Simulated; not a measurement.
System: cubic perovskite CsPbI3 (cubic high-temperature phase). Method: PBE0+SOC (PAW).

Run with plane-wave cutoff 460 eV, 4×4×4 k mesh, Fermi–Dirac smearing 0.01 eV, PAW data made under PBE.

The cell has the measured lattice: a = b = c = 6.289 Å, α = β = γ = 90.00°.

### Question
Give the computed band gap and direct gap at Γ.

### Answer

band gap: 0.99 eV (on the SCF k mesh) (direct)
direct gap at Γ: 5.60 eV

Note: held by symmetry at 0 K, a high-temperature phase can be a saddle point; cell and atoms aren't relaxed at this level (pressure 0.6 GPa).

The computed numbers hold no vibrational or temperature effects.
